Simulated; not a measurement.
Start of a relaxation of tetragonal BaTiO3 (1 0 1) on zinc-blende GaP (1 1 0) (film strained to the substrate, started from cuts of the bulks and a machine-learned relaxation; slabs Ga8P8 and Ba4Ti4O12, which can lie off the formulas), prepared with a machine-learned potential:

```xyz
36
Lattice="3.8942 0.0000 -0.0075 3.8942 5.5073 0.0032 0.2699 -0.8632 28.7674" Properties=species:S:1:pos:R:3 pbc="T T T"
Ga     2.9139    -0.0128     3.2417
Ga     4.8673     2.4358     1.7443
Ga     2.9089     0.0099     7.1217
Ga     4.8586     2.7445     5.2423
Ga     2.9294    -0.0904    11.0105
Ga     4.8568     2.7197     9.0397
Ga     3.0491    -0.5268    15.0060
Ga     4.9161     2.5111    12.8314
P      2.9195     1.2143     1.1869
P      4.8614     4.1364     3.3045
P      2.9113     1.3780     5.1669
P      4.8556     4.1549     7.1428
P      2.9104     1.3464     9.0852
P      4.8773     4.0435    10.9844
P      2.9646     1.1200    13.0326
P      4.9932     3.6915    14.8028
Ba     5.0907     1.5366    17.9766
Ti     7.0445     4.2940    18.1707
O      3.1448     2.9170    17.1182
O      3.1289     0.1287    16.8326
O      5.1015     4.3604    18.5289
Ba     5.1215     4.3360    21.2349
Ti     3.1763     1.5803    21.1955
O      3.1694     0.2555    19.9840
O      3.1704     2.9512    20.0250
O      5.1256     1.5774    21.5925
Ba     5.1378     1.5706    24.3004
Ti     7.0852     4.3236    24.3144
O      3.1879     2.9799    23.1131
O      3.1871     0.1535    23.0898
O      5.1391     4.3295    24.6957
Ba     5.1449     4.3707    27.5446
Ti     3.1972     1.6069    27.3253
O      3.1957     0.2427    26.1710
O      3.1955     2.9795    26.1815
O      5.1442     1.6644    27.7022
```

The numbers are results of PBE (plane waves to 420 eV, PAW), not measurements. No spin–orbit coupling; the runs are not spin-polarised. Its k-point mesh 7×4×1, Fermi–Dirac width 0.05 eV.

Held fixed: cell quantities a, b, gamma; free forces relaxed under 0.04 eV/Å.

Problem. What does it relax into, and how much energy is released?

Solution. The energy falls by 0.672 eV, and the end has space group P1.

```xyz
36
Lattice="3.8942 0.0001 -0.0214 3.8943 5.5072 0.0160 0.1672 -0.7236 28.6830" Properties=species:S:1:pos:R:3 pbc="T T T"
Ga     2.9407    -0.3396     3.1704
Ga     4.8750     2.2465     1.4023
Ga     2.9662    -0.3768     7.0766
Ga     4.9010     2.3959     5.1139
Ga     2.9879    -0.4156    10.9987
Ga     4.9244     2.3566     9.0006
Ga     3.0056    -0.5729    14.8705
Ga     4.9447     2.3343    12.8856
P      2.9264     0.9414     1.1288
P      4.8875     3.8084     3.1362
P      2.9538     1.0200     5.0972
P      4.9131     3.7572     7.0341
P      2.9773     0.9789     9.0075
P      4.9346     3.7171    10.9150
P      2.9978     0.9449    12.9361
P      4.9528     3.6410    14.7868
Ba     4.9695     1.7559    17.7005
Ti     6.9189     4.5733    18.1093
O      3.0197     3.1352    17.2117
O      3.0168     0.2432    16.6146
O      4.9741     4.6754    18.4999
Ba     4.9889     4.7676    21.1415
Ti     3.0417     1.9994    21.1091
O      3.0351     0.7106    19.8975
O      3.0360     3.4255    20.0733
O      4.9915     1.9961    21.5639
Ba     5.0058     1.9929    24.2073
Ti     6.9527     4.7543    24.2668
O      3.0529     3.3982    23.1549
O      3.0526     0.5820    23.0863
O      5.0089     4.7435    24.7115
Ba     5.0234     4.7011    27.3591
Ti     3.0760     1.9230    27.4410
O      3.0699     0.6365    26.2264
O      3.0705     3.3102    26.3232
O      5.0275     2.0757    28.0442
```
